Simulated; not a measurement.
Defect calculation: Hf interstitial in beta Si3N4

Computed with PBE, PAW (plane waves to 420 eV). The supercell holds 84 host sites (1×1×3 repeats of a cell of 28 atoms), with a 2×2×2 shifted k-point sampling for the final energies. Site at the start: void with 6N6Si nearest. Charged cells carry a point-charge image correction with potential alignment at far atoms. Dielectric constants: PBE linear response of the host. Host gap at this level: 4.25 eV. These values are not converged in cell size to better than tenths of an eV. The semilocal functional narrows the gap, so deep levels can fall outside it. Spin–orbit coupling is left out, which matters for these heavy elements. Each state is the lowest found from its start.

Formation energies E_f are given with the Fermi level at the valence-band maximum. Chemical conditions: N-rich (Δμ(Hf) = -3.51 eV, bounded by Hf3N4 (I-43d); only phases computed here count, gases as isolated molecules at 0 K); Si-rich (Δμ(Hf) = -1.63 eV, bounded by HfSi (Pnma); only phases computed here count, gases as isolated molecules at 0 K). Reference phases: Hf: hcp Hf.

The name describes the start; the neighbours show where the atoms ended.

Charges with a result: +3, +2, +1, 0. Others weren't obtained, and one of them could lie lower, also by skipping a charge.

```csv
charge,moment (μB),largest move off a lattice site (Å),neighbours of the last Hf atom of the defect at the end (Å),image correction with alignment (eV),"E_f, N-rich (eV)","E_f, Si-rich (eV)",above the lowest spin state (eV)
+3†,1.0,0.15,"N 2.29, N 2.30, N 2.32",3.52,–,–,0.00
+2†,0.0,0.12,"N 2.41, N 2.41, N 2.43, N 2.43, N 2.43, N 2.44",1.98,–,–,0.00
+2†,not spin-polarised,0.19,"N 2.17, N 2.38, N 2.40",1.94,–,–,0.44
+1†,3.0,0.08,"N 2.45, N 2.45, N 2.45, N 2.45, N 2.46, N 2.46",0.78,–,–,0.00
0,0.0,0.12,"N 2.48, N 2.48, N 2.48, N 2.48, N 2.50, N 2.50",0.00,9.86,7.97,0.00
0,not spin-polarised,0.08,"N 2.48, N 2.48, N 2.48, N 2.48, N 2.49, N 2.49",0.00,9.88,8.00,0.02
```

† Not settled in this cell, so no level is given: charge +3: a large or scattered potential alignment, an image correction of 3.5 eV; charge +2: a large or scattered potential alignment; charge +1: a large or scattered potential alignment.

Starting moments that weren't kept: charge +2 began with 2 μB and ended with 0.0; charge +1 began with 1 μB and ended with 3.0; charge 0 began with 2 μB and ended with 0.0.

Flagged in the runs: a doubtful potential alignment, a host whose relaxation on this sampling wasn't shown to rest, a strain field that reaches the edge of the cell.
